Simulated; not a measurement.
## The (111) surface of silicon, F on every dangling bond (bottom of the slab: built like the top, H on every dangling bond, free)

These are r2SCAN, at the PBE geometry (plane waves to 500 eV, PAW) values and carry that method's errors.

Model: 10-atom slab, 13.4 Å thick at the start with caps and adatoms (thin: gaps and levels are the slab's own), 9x9x1 mesh, Fermi-Dirac 0.025 eV, dipole correction, single point; on the structure that PBE left under its start's symmetry; no spin, no spin-orbit, no U. It is one candidate, not shown to be the stable structure of the face.

```
Property                                                                Value
-----------------------------------------------  ----------------------------
gap of the slab on its k-mesh                                         1.10 eV
highest filled level below the top vacuum level                       6.83 eV
cost                                             very roughly 40 core-seconds
```
